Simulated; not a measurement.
Some atoms of an NVE trajectory of MoS2 (2H layers), cell Mo32S64, with the crystal as the starting point [in the run: it stayed crystalline; mean temperature 728 K (target 750 K); density 4.96 g/cm³]; time step 2.0 fs, velocity Verlet. All values below come from PBE + D3(BJ) (plane waves, PAW). On the run's last frame a denser k-mesh moved the forces by 0.024 eV/Å rms, the static pressure by -0.39 GPa and the free energy by -16 meV/atom, which is about how far such values are converged.

| atom | mass (u) | x y z (Å) | v (Å/fs) | F (eV/Å) |
|---|---|---|---|---|
| S4 | 32.060 | 1.59874 1.09673 1.55609 | -0.004864 0.004125 -0.013619 | 0.1948 -1.7705 -0.4078 |
| Mo10 | 95.950 | 0.03856 1.91196 3.15145 | -0.000713 -0.001432 0.003088 | 0.0203 1.0574 -0.4403 |
| Mo45 | 95.950 | 5.04805 6.39595 9.08086 | 0.002210 -0.002347 -0.002538 | -0.4455 -0.0310 3.0678 |
| S76 | 32.060 | 11.12857 1.05711 1.47975 | -0.003154 0.001731 0.002354 | 0.1890 0.6478 0.5351 |
| S78 | 32.060 | 11.44436 4.66234 10.58540 | 0.003255 0.001809 -0.004623 | -0.2620 -0.3438 0.2916 |
| S89 | 32.060 | 9.59804 9.43546 4.60005 | 0.008380 -0.003584 -0.006087 | -0.3966 -1.0348 -0.6350 |

Problem. Give their positions one step later.

Solution. x' = x + vΔt + FΔt²/(2m), with 1 eV/(Å·u) = 0.0096485 Å/fs².
| atom | x' y' z' (Å) |
|---|---|
| S4 | 1.58913 1.10391 1.52861 |
| Mo10 | 0.03714 1.90930 3.15754 |
| Mo45 | 5.05238 6.39125 9.07640 |
| S76 | 11.12238 1.06096 1.48478 |
| S78 | 11.45071 4.66575 10.57633 |
| S89 | 9.61456 9.42767 4.58749 |
